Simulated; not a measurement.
Effect of biaxial strain −3.08 %, plane normal [001], relaxed out of plane on YCl

Take YCl (space group R-3m, No. 166; a = 3.729 Å, c = 27.619 Å (hexagonal axes); ferromagnetic, with a total moment of 1.66 μB per primitive cell of two formula units, most of it outside the atomic spheres; layered, stacked along the Cartesian z axis; relaxed with 0.1 eV smearing) as the base. Axes: x lies along a and z along c of the hexagonal cell.

The change: biaxial strain −3.08 %, plane normal [001], relaxed out of plane (Cartesian); in-plane vectors clamped, the third vector and the atoms free.

Calculations: plane-wave PAW DFT at the r2SCAN+rVV10 level (unnamed code 500 eV), no spin-orbit coupling. k-mesh 18×18×18 (Γ-centred); smearing 0.1 eV (Fermi–Dirac).

The volume per atom drops by 1.234 Å³ to 26.48 Å³ and the space group remains R-3m (No. 166). The shortest interatomic distance falls by 1.9 pm (275.3 pm → 273.4 pm) and the energy rises by 16 meV/atom. The pressure (mean of the normal stresses, compression positive) goes from zero to 2.2 GPa and the band gap is still zero. The magnetic state remains ferromagnetic (total moment 1.64 μB per primitive cell) and the largest site moment stays 0.26 μB. The out-of-plane strain is +1.72 % and the ratio −ε⊥/ε∥ amounts to 0.56.

Cost of the whole job for the changed cell (relaxation, final SCF and bands): about 50 core-minutes (a rough figure).

Other magnetic orders, which the real material may have, were not ruled out. Stability against distortions was not tested.
